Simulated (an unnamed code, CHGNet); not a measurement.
# Al (fcc), {110} plane, cut in the gap of 1.43 Å, slip along 1/2<110>

One fault in a tilted periodic cell of 10 layers (14.289 Å high, held); atoms relax along the normal alone, which with the held height raises the peaks somewhat. Slip vector 2.858 Å long. Levels: PBE (unnamed code, plane waves, PAW) and the machine-learned potential CHGNet 0.3.0.

Spin-orbit coupling is left out. By symmetry the curve is the same on both sides of half slip; the small differences between mirrored PBE points are numerical scatter.

```json
[
 {"fraction of slip": "0.000", "CHGNet γ (mJ/m²)": "0", "PBE γ (mJ/m²)": "0"},
 {"fraction of slip": "0.167", "CHGNet γ (mJ/m²)": "33", "PBE γ (mJ/m²)": "128"},
 {"fraction of slip": "0.250", "CHGNet γ (mJ/m²)": "67", "PBE γ (mJ/m²)": "244"},
 {"fraction of slip": "0.333", "CHGNet γ (mJ/m²)": "101", "PBE γ (mJ/m²)": "354"},
 {"fraction of slip": "0.417", "CHGNet γ (mJ/m²)": "129", "PBE γ (mJ/m²)": "?"},
 {"fraction of slip": "0.500", "CHGNet γ (mJ/m²)": "138", "PBE γ (mJ/m²)": "449"},
 {"fraction of slip": "0.583", "CHGNet γ (mJ/m²)": "129", "PBE γ (mJ/m²)": "?"},
 {"fraction of slip": "0.667", "CHGNet γ (mJ/m²)": "101", "PBE γ (mJ/m²)": "366"},
 {"fraction of slip": "0.750", "CHGNet γ (mJ/m²)": "67", "PBE γ (mJ/m²)": "255"},
 {"fraction of slip": "0.833", "CHGNet γ (mJ/m²)": "33", "PBE γ (mJ/m²)": "123"}
]
```

### Question
Complete the blanks.

### Answer

- 0.417, PBE γ (mJ/m²): 426
- 0.583, PBE γ (mJ/m²): 430

At the PBE peak CHGNet gives 31 % of the PBE energy.
